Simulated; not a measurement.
(Ti,Al)(N,C): Al₉Ti₇C₅N₁₁

A 32-atom cell of (Ti,Al)(N,C) started in the rock salt structure, site fractions Ti 0.438, Al 0.562, N 0.688, C 0.312, short-range order -0.06 in the first shell of the mixed sites (0 is random, a negative value favours unlike neighbours), space group P1 at the end.

Calculation: PBE (plane waves to 420 eV, PAW). No spin–orbit coupling; the runs are not spin-polarised. Its k-point mesh 5×5×5, Fermi–Dirac width 0.05 eV.

The volume per atom is 9.32 Å³ and the Al–N bonds is 2.089 Å on average, from 2.009 to 2.159 (38). The N–Ti bonds is 2.135 Å on average, from 2.075 to 2.211 (28). The Al–C bonds comes out as 2.097 Å on average, from 2.026 to 2.136 (16) and the C–Ti bonds is 2.098 Å on average, from 2.032 to 2.219 (14). Each atom keeps six neighbours of the other sublattice, so the relaxed cell is still rock salt, slightly distorted.

```xyz
32
Lattice="4.2216 -4.1995 -4.2046 4.2215 4.1979 4.2060 4.2230 -4.2009 4.2075" Properties=species:S:1:pos:R:3 pbc="T T T"
Al     6.3325    -6.3248    -0.0207
Ti     4.2363    -2.1493    -2.0780
Ti     4.1996    -4.3015    -0.0231
Ti     6.2909    -2.1008     0.0164
Ti     6.3432    -4.2012     2.1105
Al     8.4643    -2.1062     2.1140
Ti     2.1396    -2.1342     0.0061
Al     4.2455     0.0400    -0.0014
Al     4.2015    -2.1061     2.1355
Ti     6.2911    -0.0017     2.1254
Al     6.3444    -2.0945     4.1968
Al    -0.0189     0.0094    -0.0126
Ti     2.1514    -0.0045     2.0865
Al     4.1983     2.1039     2.1015
Al     4.2347     0.0006     4.2010
Al     6.3363     0.0164     6.3193
N      8.4609    -4.1421     2.0720
N      6.3642     0.0261    -0.0599
N      6.3127    -2.1261     2.1166
C      4.2257    -4.1977    -2.1301
C      8.4618    -2.1347     4.2065
N      6.3916    -4.2203     0.0229
C      4.2094     0.0096     2.1104
N      2.0981    -2.0793    -2.1221
C      6.3140    -0.0031     4.2335
C      4.2279    -2.0830    -0.0002
N      4.2064    -4.2008     2.1860
N      2.1106     2.1448     2.0995
N      4.2101     2.1277     4.2108
N      2.0868     0.0495    -0.0158
N      2.1204    -2.1344     2.1382
N      4.2019    -2.1106     4.1617
```
